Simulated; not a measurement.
# ZrC: biaxial strain +1.00 %, plane normal [001], relaxed out of plane

Base system: ZrC in the rock salt structure (space group Fm-3m, No. 225; a = 4.709 Å; relaxed with 0.1 eV smearing). Axes: x, y, z lie along the cube axes.

Perturbation: tensile biaxial strain of 1.00 % in the plane normal to [001], as in epitaxy on a mismatched substrate; the out-of-plane cell vector and the atoms relax.

Computed with plane-wave PAW DFT at the PBE level (unnamed code 420 eV), no spin-orbit coupling. Γ-centred 21×21×21 mesh, Fermi–Dirac width 0.1 eV.

The volume per atom increases by 0.20 Å³, from 13.05 Å³ to 13.25 Å³ and the space group changes from Fm-3m (No. 225) to I4/mmm (No. 139). The shortest interatomic distance decreases by 0.020 bohr (4.449 bohr → 4.429 bohr) and the energy increases by 4.1 meV/atom. The band gap remains zero and the out-of-plane strain comes out as -0.44 %. The ratio −ε⊥/ε∥ comes out as 0.44 and the mean in-plane stress (compression positive) comes out as -4.9 GPa.

Stability against distortions was not tested. The final runs are not spin-polarised.
